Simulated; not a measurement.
A run: Bi2Se3 with a change (one layer a cell, next layer not shifted, start P-3m1); r2SCAN+rVV10 (plane waves to 500 eV, PAW, no spin-orbit coupling).

Input:

Input:
```yaml
crystal:
  lattice:
    - [4.1370360434, 0, 0]
    - [-2.0685180217, 3.58277831, 0]
    - [0, 0, 9.9733479097]
  atoms:
    - { symbol: Se, position: [0.6666666667, 0.3333333333, 0.1499501492] }
    - { symbol: Bi, position: [0.3333333333, 0.6666666667, 0.305852777] }
    - { symbol: Se, position: [0, 0, 0.5] }
    - { symbol: Bi, position: [0.6666666667, 0.3333333333, 0.694147223] }
    - { symbol: Se, position: [0.3333333333, 0.6666666667, 0.8500498508] }
basis: { ecutwfc: 500, ecutrho_ratio: 4, xc_grid: 4, fft_grid_basis: typed }
kpoints: { mp_grid: { grid: [9, 9, 4] } }
hamiltonian:
  xc: r2scan
  dispersion: rvv10
  pseudopotentials: { kind: paw }
scf: { occupations: { method: fermi_dirac, width: 0.05 }, convergence: { dr2_threshold: 0.0000000005 } }
output: { forces: true, stress: true }
checkpoint: { write: state.ck, write_every: 1000 }
```

Output (explanatory and most iteration lines left out):

```
Pseudopotential: Se, paw, valence charge 16
Pseudopotential: Bi, paw, valence charge 15
Crystal: 5 atoms, lattice volume = 147.826 Å³
Basis set: ecut = 500 eV, 3751 PW (Γ), exchange–correlation on 128×128×300 points (64 copies of the dense FFT grid, shifted against one another)
Bands: 44, of which v1, the nominal top of the filled ones, is band 39 counted from 1 (38 counted from 0)
Symmetry: 12 space group operations
Space group: P-3m1 (ITA 164), of the structure as read, at distance tolerance 5.3e-5 Å
k-points: 43 of 324
Functional: x = r2scan, c = r2scan + rvv10(b = 11.95, C = 0.0093); τ floored in thin density (d = 2e-4 eV/Å³)
SCF iter   1: F=—  HF=-41248.065845 eV  |F-HF|=—  |Δ(HF+E_count)|=         —  Δρ=3.83e-3  dr2=3.30e-2  dr2_τ=1.12e-2  ethr=1.77e-3  ⟨swp⟩=6.9  Hψ=7437  notcnv=0
SCF iter   2: F=—  HF=-41248.092303 eV  |F-HF|=—  |Δ(HF+E_count)|=   2.65e-2  Δρ=2.09e-3  dr2=6.64e-3  dr2_τ=4.67e-4  ethr=4.23e-5  ⟨swp⟩=3.0  Hψ=3907  notcnv=0  defer=22
SCF 1 converged in 10 iterations: F = -41248.095680 eV  dr2 = 1.19e-10
SCF converged after 10 iterations
Free energy (F): -41248.095680 eV
Internal energy: -41248.095675 eV  (E = F + TS)
E sigma→0 (E₀):  -41248.095677 eV
Entropy (-TS):   -0.000005 eV (-0.001 meV/atom)
Fermi energy:    8.472300 eV
--- Forces (eV/Å), atoms counted from 1 ---
  atom   1  Se     0.00000000    -0.00000000    -0.00001264
  atom   2  Bi     0.00000000     0.00000000     0.00051018
  atom   3  Se     0.00000000    -0.00000000     0.00000000
  atom   4  Bi     0.00000000    -0.00000000    -0.00051018
  atom   5  Se    -0.00000000     0.00000000     0.00001264
--- Stress (GPa, compression-positive) ---
        0.000026       0.000000       0.000000
        0.000000       0.000026      -0.000000
        0.000000       0.000000       0.000718
  P = ⅓ Tr σ = 0.0003 GPa (0.003 kbar)
```

With Bi present, leaving out spin-orbit coupling can change the band edges. No phonon test of stability was made. The cell was made from Bi2Se3 in the Bi2Te3 type structure (space group R-3m, No. 166) by this change: the layers are restacked (one layer a cell, next layer not shifted, start P-3m1; a/√3 is a third of the long diagonal of a hexagonal layer's cell, and shifts in brackets are in units of the in-plane vectors) and relaxed.
